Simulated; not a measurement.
System: NiAs-type NiAs. Method: PBE-D3(BJ) (plane waves, PAW).

Settings: plane-wave cutoff 520 eV, 18×18×12 k mesh (along the axes of the cell as run), Fermi–Dirac smearing 0.05 eV, no spin polarisation, scalar-relativistic PAW data made under PBE.

Cell (relaxed at this level):

```
CELL_PARAMETERS angstrom
      1.80014    -3.11794     0.00000
      1.80014     3.11794     0.00000
      0.00000     0.00000     4.98261
ATOMIC_POSITIONS crystal
  Ni 0.00000 0.00000 0.50000
  Ni 0.00000 0.00000 0.00000
  As 0.33333 0.66667 0.25000
  As 0.66667 0.33333 0.75000
```

Problem. Predict the bulk modulus and pressure derivative B′ of the bulk modulus.

Solution. 
- bulk modulus = 146 GPa
- pressure derivative B′ of the bulk modulus = 5.0

The run finds no gap.

Note: the bulk modulus comes from volumes at which shape and atoms were relaxed.

Static lattice: no zero-point or thermal effects.

Computing time: very roughly 10 core-minutes.
